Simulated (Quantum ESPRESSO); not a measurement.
## One base run on the (100) slab of MoS2 (cut from a parent of space group no. 194; 18 atoms in the cell) and variants with one or two settings moved

```yaml
crystal:
  lattice:
    - [13.33785, 0.00000, 0.00000]
    - [0.00000, 3.22397, 0.00000]
    - [0.00000, 0.00000, 21.35640]
  atoms:
    - { symbol: Mo, position: [0.25000, 0.41667, 0.37083] }
    - { symbol: Mo, position: [0.75000, 0.41667, 0.37083] }
    - { symbol: Mo, position: [0.25000, 0.91667, 0.50000] }
    - { symbol: Mo, position: [0.75000, 0.91667, 0.50000] }
    - { symbol: Mo, position: [0.25000, 0.41667, 0.62917] }
    - { symbol: Mo, position: [0.75000, 0.41667, 0.62917] }
    - { symbol: S, position: [0.36774, 0.91667, 0.41389] }
    - { symbol: S, position: [0.63226, 0.91667, 0.32777] }
    - { symbol: S, position: [0.86774, 0.91667, 0.32777] }
    - { symbol: S, position: [0.13226, 0.91667, 0.41389] }
    - { symbol: S, position: [0.36774, 0.41667, 0.54306] }
    - { symbol: S, position: [0.63226, 0.41667, 0.45694] }
    - { symbol: S, position: [0.86774, 0.41667, 0.45694] }
    - { symbol: S, position: [0.13226, 0.41667, 0.54306] }
    - { symbol: S, position: [0.36774, 0.91667, 0.67223] }
    - { symbol: S, position: [0.63226, 0.91667, 0.58612] }
    - { symbol: S, position: [0.86774, 0.91667, 0.58612] }
    - { symbol: S, position: [0.13226, 0.91667, 0.67223] }
```

Base run A: Quantum ESPRESSO with LDA (PZ), GBRV 1.5 ultrasoft (LDA) pseudopotentials, self-consistent single point.

Its settings: ecutwfc = 40 Ry; ecutrho = 320 Ry; occupations = smearing; smearing = mp; degauss = 0.0073499 Ry; mixing_mode = local-TF; potentials = {Mo: mo_lda_v1.uspp.F.UPF, S: s_lda_v1.4.uspp.F.UPF}; K_POINTS = automatic 1 4 1 0 0 0; tefield = true; dipfield = true; edir = 3; emaxpos = 0.97; eopreg = 0.05; eamp = 0; conv_thr = 1e-10 Ry; mixing_beta = 0.4.

The starting cell comes from a database of computed structures (which also holds hypothetical and non-ambient phases and stackings), without a prior relaxation at this level. The slab is cut from that crystal, and its faces are unrelaxed. Its lattice was rescaled in the plane by a random factor within 2.5 % of one. Spin polarisation is off. In the base run, forces exceed 1 eV/Å. Without a gap this mesh is coarse (it stands for a supercell whose shortest in-plane vector is 13 Å).

ΔF is the free energy per atom less that of run A. A dash stands where there is no value to compare (another energy zero or no entropy term, no result, no spin, no clean gap, or a mesh too coarse for one). 

Runs:
- B: nbnd: default → 79
- C: smearing: mp → cold; degauss: 0.0073499 Ry → 0.02205 Ry
- D: K_POINTS: automatic 1 4 1 0 0 0 → gamma
- E: mixing_ndim: default → 4
- F: mixing_beta: 0.4 → 0.5; mixing_mode: local-TF → plain

```csv
run,ΔF (meV/atom),largest force (eV/Å),k-points,ending
A,0.00,2.561,3,converged
B,–,–,3,not converged
C,0.49,2.533,3,converged
D,708.3,3.118,1,converged
E,0.00,2.561,3,converged
F,0.00,2.561,3,converged
```

Run F against A: The free energy stays essentially unchanged (within 1 meV/atom) and the largest force stays at 2.561 eV/Å.

Run C against A: The free energy hardly moves (within 1 meV/atom) and the largest force goes from 2.561 to 2.533 eV/Å.

Run B against A: The run ended unconverged after 100 iterations.
